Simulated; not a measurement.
The starting structures come from a database of crystals and need not be the phases stable at ambient conditions.

 Where the default PAW files enter, the runs use the earlier of the program's two default sets.

# Evanescent states of Ca3AsBr3 (Pm-3m, not sure to be the ambient phase, 7 atoms a cell, 29.8 Å³ an atom) along the normal of (110)

Level of theory: r2SCAN (plane waves, PAW).

The gap is the functional's own, uncorrected, and κ follows it; spin-orbit coupling is left out.

Energies count from the valence-band top; κ is the least over a 6×4 mesh across the current.

| E (eV) | κ (1/Å) | where |
|---|---|---|
| 0.06 | 0.059 | Γ |
| 0.17 | 0.099 | Γ |
| 0.28 | 0.123 | Γ |
| 0.39 | 0.140 | Γ |
| 0.49 | … | Γ |
| 0.60 | … | Γ |
| 0.71 | … | Γ |
| 0.82 | … | Γ |
| 0.94 | … | Γ |
| 1.04 | … | Γ |
| 1.16 | … | Γ |
| 1.26 | … | Γ |
| 1.38 | … | Γ |
| 1.49 | … | Γ |
| 1.59 | 0.154 | Γ |
| 1.71 | 0.139 | Γ |
| 1.81 | 0.117 | Γ |
| 1.93 | 0.083 | Γ |

Q: Some entries are withheld; supply them.

A: 
- 0.49, κ (1/Å): 0.153
- 0.60, κ (1/Å): 0.162
- 0.71, κ (1/Å): 0.169
- 0.82, κ (1/Å): 0.174
- 0.94, κ (1/Å): 0.177
- 1.04, κ (1/Å): 0.179
- 1.16, κ (1/Å): 0.178
- 1.26, κ (1/Å): 0.176
- 1.38, κ (1/Å): 0.171
- 1.49, κ (1/Å): 0.164
